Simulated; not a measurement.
Start from CsPbF3 in the cubic perovskite structure (space group Pm-3m, No. 221; a = 4.814 Å). Axes: x, y, z lie along the cube axes.

Perturbation: biaxial strain +0.20 %, plane normal [001], relaxed out of plane (Cartesian); in-plane vectors clamped, the third vector and the atoms free.

Levels (PAW): PBEsol (420 eV, no spin-orbit coupling); HSE06 (420 eV, no spin-orbit coupling).

The geometry is relaxed with PBEsol.

| Quantity | Value |
|---|---|
| PBEsol lowest conduction level above the VBM at special points | A 2.63 eV; X 3.07 eV; Z 3.09 eV; Γ 4.41 eV |

With HSE06 at the same geometry, the lowest conduction level above the VBM at special points changes from A 2.63 eV; X 3.07 eV; Z 3.09 eV; Γ 4.41 eV to A 3.77 eV; X 4.19 eV; Z 4.20 eV; Γ 5.60 eV.

Single points use the geometry relaxed with PBEsol. HSE06 was sampled on its mesh, a few special points and the semilocal edge points, so its gap is an upper bound. The levels and masses belong to the bands next to the band gap. Whether these cells are dynamically stable was not tested. Many cubic perovskites are stable only at high temperature; tilts and polar distortions were not tested. k-point labels follow each cell's own Brillouin zone.
